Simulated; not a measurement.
Abridged output:

```
Relaxation: its limit of steps is 50 (relax.max_steps)
Pseudopotential: Ba, paw, valence charge 10
Crystal: 1 atoms, lattice volume = 63.411 Å³
Basis set: ecut = 420 eV, 1245 PW (Γ), exchange–correlation on 60×60×60 points (8 copies of the dense FFT grid, shifted against one another)
Bands: 9, of which v1, the nominal top of the filled ones, is band 5 counted from 1 (4 counted from 0)
Symmetry: 8 space group operations
k-points: 1000 of 6859
Functional: x = pbe(κ = 0.804, μ = 0.2195149727645171), c = pbe(β = 0.06672455060314922)
SCF iter   1: F=—  HF=-5949.714385 eV  |F-HF|=—  |Δ(HF+E_count)|=         —  Δρ=4.84e-3  dr2=1.04e-2  ethr=3.10e-3  ⟨swp⟩=7.4  Hψ=84249  notcnv=0
SCF iter   2: F=—  HF=-5949.718005 eV  |F-HF|=—  |Δ(HF+E_count)|=   3.62e-3  Δρ=2.94e-3  dr2=4.40e-3  ethr=1.04e-4  ⟨swp⟩=1.0  Hψ=17001  notcnv=0
SCF 1 converged in 8 iterations: F = -5949.721376 eV  dr2 = 1.98e-11
relax step   1: F+E_penalty+E_count = -5949.72137594 eV  Δ(F+E_penalty+E_count) = +0.000e0 eV  max|allowed force component| = 0.000e0 eV/Å  Δτ_max = 0.0000 Å  (8 SCF iters, accepted)
SCF converged after 8 iterations
Free energy (F): -5949.721376 eV
Internal energy: -5949.676495 eV  (E = F + TS)
E sigma→0 (E₀):  -5949.698936 eV
Entropy (-TS):   -0.044881 eV (-44.881 meV/atom)
Fermi energy:    5.810276 eV
--- Forces (eV/Å), atoms counted from 1 ---
  atom   1  Ba     0.00000000     0.00000000    -0.00000000
--- Stress (GPa, compression-positive) ---
        0.001655       0.000000       0.000000
        0.000000      -0.000747      -0.126321
        0.000000      -0.126321      -0.000747
  P = ⅓ Tr σ = 0.0001 GPa (0.001 kbar)
--- Relaxed structure (1 steps of the walk, 1 accepted, 0 SCFs on fresh bases) ---
  atoms:
    - { symbol: Ba, position: [0.0, 0.0, 0.0] }
```

Task: What was computed, and what are the main results?

Result: Ba, 1 atom in the cell, with PBE (PAW; 420 eV plane waves; scalar-relativistic without spin-orbit coupling), earlier PAW set. The last SCF converged to F = -5949.721376 eV, or -5949.7214 eV per atom, at a pressure of 0.00 GPa. The total energy compares only with runs of the same code, potentials and settings.

The cells carry an imposed strain or load. Stability against distortions was not tested. The cell was made from Ba in the bcc (W type) structure (space group Im-3m, No. 229) by this change: tensor shear ε_yz = +0.62 %.

Keys are those of the program.
